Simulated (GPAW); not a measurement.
Checking a run of GPAW on the (001) slab of TaSi2 (cut from a parent of space group no. 180; 9 atoms in the cell). The aim is a self-consistent single point with DFT PBE, plane waves, GPAW PAW datasets PBE (gpaw-data 1.0.1).

Cell that was meant: a = 4.7800 Å, b = 4.7800 Å, c = 20.3760 Å, α = 90.00°, β = 90.00°, γ = 120.00°.

Part of the input:

```python

calc = GPAW(mode=PW(600),
            xc='PBE',
            occupations=FermiDirac(0.1),
            nbands=-13,
            convergence={'density': 1e-05, 'energy': 1e-05},
            symmetry={'symmorphic': False, 'tolerance': 0.0005},
```

Output (repeated stretches shortened):

```
Input parameters:
  convergence: {density: 1e-05,
                energy: 1e-05}
  maxiter: 150
  mode: {ecut: 600.0,
         name: pw}
   [... lines left out ...]
   8 Si     1.194881    0.689865   12.375995    ( 0.0000,  0.0000,  0.0000)

Unit cell:
           periodic     x           y           z      points  spacing
  1. axis:    yes    4.780000    0.000000    0.000000    28     0.1478
  2. axis:    yes   -2.390000    4.139601    0.000000    28     0.1478
  3. axis:    yes    0.000000    0.000000   20.376000   120     0.1698

  Lengths:   4.780000   4.780000  20.376000
  Angles:   90.000000  90.000000 120.000003

Effective grid spacing dv^(1/3) = 0.1624
     iter     time        total  log10-change:
                         energy   eigst   dens
iter:   1 --:--:--   -61.948629
iter:   2 --:--:--   -60.427324   -0.84  -0.99
iter:   3 --:--:--   -59.755005   -0.28  -1.05
iter:   4 --:--:--   -60.129310   -0.77  -1.08
iter:   5 --:--:--   -59.992277   -0.90  -1.08
   [... 9 lines left out ...]
iter:  15 --:--:--   -58.480251   -4.42  -2.77
iter:  16 --:--:--   -58.480924   -4.69  -2.81
iter:  17 --:--:--   -58.481579   -4.83  -2.86
iter:  18 --:--:--   -58.481617   -5.01  -2.98
iter:  19 --:--:--   -58.481226c  -4.83  -3.15
iter:  20 --:--:--   -58.481656c  -5.75  -3.41
iter:  21 --:--:--   -58.481793c  -5.98  -3.56
iter:  22 --:--:--   -58.481553c  -6.14  -3.68
iter:  23 --:--:--   -58.481588c  -6.47  -3.80
iter:  24 --:--:--   -58.481627c  -6.74  -3.85
iter:  25 --:--:--   -58.481698c  -6.59  -3.91
iter:  26 --:--:--   -58.481740c  -7.22  -4.12
iter:  27 --:--:--   -58.481772c  -7.01  -4.24
iter:  28 --:--:--   -58.481737c  -7.37  -4.40
iter:  29 --:--:--   -58.481714c  -7.61c -4.55
iter:  30 --:--:--   -58.481702c  -8.11c -4.71
iter:  31 --:--:--   -58.481712c  -8.07c -4.85
iter:  32 --:--:--   -58.481712c  -8.83c -5.12c
Converged after 32 iterations.

Dipole moment: (0.000011, -0.000007, -0.000000) |e|*Ang

Energy contributions relative to reference atoms: (reference = -1319835.389704)

Kinetic:        +34.518348
Potential:      -27.270323
External:        +0.000000
XC:             -64.591203
Entropy (-ST):   -0.556941
Local:           -0.860063
SIC:             +0.000000
--------------------------
Free energy:    -58.760182
Extrapolated:   -58.481712

 Band  Eigenvalues  Occupancy
   [... 44 lines left out ...]

Fermi level: 0.55775

Gap: 0.128 eV
Transition (v -> c):
  (s=0, k=0, n=30, [0.00, 0.00, 0.00]) -> (s=0, k=0, n=31, [0.00, 0.00, 0.00])
No difference between direct/indirect transitions
Energy (eV): -58.481712

Forces in eV/Ang:
  0 Ta    0.00000    0.00000   -1.38121
   [... lines left out ...]
  4 Si    0.29497   -0.17030    0.00000
  5 Si    0.10152    0.60854   -0.80276
  6 Si    0.47625    0.39219    0.80276
  7 Si   -0.29497    0.17030    0.00000
  8 Si   -0.10152   -0.60854   -0.80276

Stress tensor:
    -0.001829     0.005739     0.000000
     0.005739     0.004798     0.000000
     0.000000     0.000000     0.002441
Stress (GPa, Voigt): [-0.2931  0.7686  0.3911  0.      0.      0.9195]
```

Q: Is this run sound? If not, what is wrong?

A: The run is not sound. The fault is a single k-point for a small metallic cell. One k-point cannot sample the Fermi surface of a small cell. To fix it, use a converged k-point mesh. The run converged in 32 iterations without an error; against the sound input the free energy goes up by 183 meV/atom and the largest force goes from 1.030 to 1.381 eV/Å.

The sound input it was made from differs as follows (other fixes are possible):
```diff
+            kpts=(3, 3, 1),
```

With that input, the run converged in 32 iterations: free energy E − TS (from the program's reference atoms) -60.4109 eV; Fermi level (on the code's own zero) 1.00 eV; pressure averaged over the cell with its vacuum -1.48 GPa; largest force (vector length) 1.030 eV/Å (DFT PBE, plane waves, GPAW PAW datasets PBE (gpaw-data 1.0.1)).

On the sound input: the starting cell comes from a database of published, mostly measured structures (it also holds non-ambient and calculated ones), without a prior relaxation at this level. The slab is cut from that crystal, and its faces are unrelaxed. Spin-orbit coupling is off. Spin polarisation is off. Forces in this geometry exceed 1 eV/Å. Without a gap this mesh is coarse (it stands for a supercell whose shortest in-plane vector is 14 Å). The gap of 0.128 eV in the log above is from the run with one k-point: it is a spacing of levels at that point, which the program prints for metals too.
